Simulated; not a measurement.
A 63-atom cell of C vacancy + C vacancy + Cu interstitial in diamond, charge −1, off equilibrium (a step of a relaxation). Level of theory: PBE, PAW (plane waves to 420 eV). 2×2×2 shifted k-points, no spin polarisation. The relaxation began from the geometry relaxed at the charge before, with small random moves.

```
63
Lattice="7.143 0.000 0.000 0.000 7.143 0.000 0.000 0.000 7.143" Properties=species:S:1:pos:R:3 pbc="T T T"
C     -0.059     1.810     1.840
C      0.877     2.643     2.618
C      1.830    -0.049     1.812
C      1.845     1.826    -0.105
C      2.663     0.913     2.647
C      2.658     2.637     0.844
C     -0.030    -0.016     3.563
C     -0.027     1.790     5.365
C      0.860     0.905     4.461
C      0.918     2.664     6.218
C      1.793     0.015     5.370
C      1.768     1.790     3.586
C      2.716     0.894     6.255
C      2.670     2.674     4.446
C     -0.027     3.553     0.002
C      0.033     5.347     1.802
C      0.878     4.491     0.882
C      0.885     6.235     2.653
C      1.795     3.567     1.743
C      1.783     5.315    -0.002
C      2.677     4.450     2.666
C      2.663     6.245     0.910
C     -0.008     3.568     3.571
C      0.027     5.345     5.372
C      0.902     4.458     4.459
C      0.987     6.186     6.204
C      1.790     3.575     5.345
C      1.790     5.349     3.577
C      2.689     4.457     6.237
C      2.694     6.242     4.456
C      3.599    -0.027    -0.010
C      3.524     1.777     1.782
C      4.466     0.883     0.854
C      4.457     2.673     2.670
C      5.323     0.022     1.810
C      5.352     1.774     0.015
C      6.240     0.872     2.660
C      6.260     2.667     0.884
C      3.568    -0.007     3.570
C      3.585     1.791     5.339
C      4.459     0.898     4.455
C      4.456     2.692     6.237
C      5.394    -0.008     5.402
C      5.342     1.792     3.580
C      6.192     0.954     6.202
C      6.242     2.691     4.449
C      3.570     3.571    -0.012
C      3.581     5.342     1.782
C      4.458     4.460     0.898
C      4.461     6.245     2.688
C      5.347     3.583     1.789
C      5.399     5.398    -0.014
C      6.249     4.451     2.687
C      6.250     6.201     0.979
C      3.572     3.563     3.565
C      3.589     5.362     5.361
C      4.470     4.462     4.460
C      4.468     6.292     6.264
C      5.361     3.578     5.358
C      5.363     5.361     3.586
C      6.236     4.470     6.282
C      6.262     6.264     4.439
Cu     0.432     0.419     0.422
```

Q: Which atoms (counted from 1) feel the largest forces, and how much energy is released by the end of this relaxation?

A: 
```csv
atom,Fx,Fy,Fz,size (eV/Å)
C58,1.15,-2.08,-0.61,2.45
C1,-0.81,-0.96,-2.02,2.38
C62,-0.21,-1.03,2.02,2.28
C43,-0.96,0.89,-1.84,2.26
C18,1.29,0.37,1.73,2.19
C35,1.07,-1.69,-0.80,2.16
```
Relaxation lowers the energy by 1.22 eV.
